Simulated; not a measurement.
**A computed series for AlAs: pressure series**

The reference is AlAs in the wurtzite structure (space group P6_3mc, No. 186; a model cell, its experimental status unchecked).

AlAs is taken in the hexagonal space group P6₃mc (No. 186), the wurtzite structure, Pearson symbol hP4. Conventional cell: a = b = 4.041 Å, c = 6.643 Å, α = β = 90.00°, γ = 120.00°. Al on 2b is coordinated by 4 As at 2.478–2.488 Å (tetrahedral). As on 2b sees 4 Al at 2.478–2.488 Å (tetrahedral). (Neighbours: up to the widest gap in distance over summed covalent radii, below 1.35, at either atom; cation-cation and far metal-metal contacts left out.)

Cell and atoms are relaxed at each pressure.

Levels (PAW, earlier PAW set): PBE (420 eV, without spin-orbit coupling); PBEsol (420 eV, without spin-orbit coupling).

The base cell above is that of PBE; each level relaxes its own structures.

```json
[
 {"case": "pressure −2 GPa", "shift of the gap caused by the change, PBE": "-0.15 eV", "shift of the gap caused by the change, PBEsol": "-0.02 eV"},
 {"case": "pressure −1 GPa", "shift of the gap caused by the change, PBE": "-0.05 eV", "shift of the gap caused by the change, PBEsol": "(withheld)"},
 {"case": "pressure 1.8 GPa", "shift of the gap caused by the change, PBE": "+0.03 eV", "shift of the gap caused by the change, PBEsol": "(withheld)"},
 {"case": "pressure 4.2 GPa", "shift of the gap caused by the change, PBE": "+0.04 eV", "shift of the gap caused by the change, PBEsol": "-0.01 eV"},
 {"case": "pressure 9 GPa", "shift of the gap caused by the change, PBE": "0.00 eV", "shift of the gap caused by the change, PBEsol": "(withheld)"},
 {"case": "pressure 18 GPa", "shift of the gap caused by the change, PBE": "-0.07 eV", "shift of the gap caused by the change, PBEsol": "-0.11 eV"},
 {"case": "pressure 30 GPa", "shift of the gap caused by the change, PBE": "-0.23 eV", "shift of the gap caused by the change, PBEsol": "(withheld)"},
 {"case": "pressure 45 GPa", "shift of the gap caused by the change, PBE": "-0.57 eV", "shift of the gap caused by the change, PBEsol": "-0.69 eV"},
 {"case": "pressure 60 GPa", "shift of the gap caused by the change, PBE": "-0.95 eV", "shift of the gap caused by the change, PBEsol": "-1.11 eV"}
]
```

Problem. Some entries are withheld; estimate them.

Solution. 
- pressure −1 GPa, shift of the gap caused by the change, PBEsol: -0.01 eV
- pressure 1.8 GPa, shift of the gap caused by the change, PBEsol: +0.01 eV
- pressure 9 GPa, shift of the gap caused by the change, PBEsol: -0.04 eV
- pressure 30 GPa, shift of the gap caused by the change, PBEsol: -0.34 eV

The two levels differ by at most about 0.16 eV. They disagree on the order of pressure 9 GPa and pressure −2 GPa and of 1 more pair.

Load acts through the strain it causes; cell and atoms are relaxed under it. No phonon test of stability was made. No other phases were tried under pressure. This is not the structure that AlAs has at room temperature and ambient pressure.
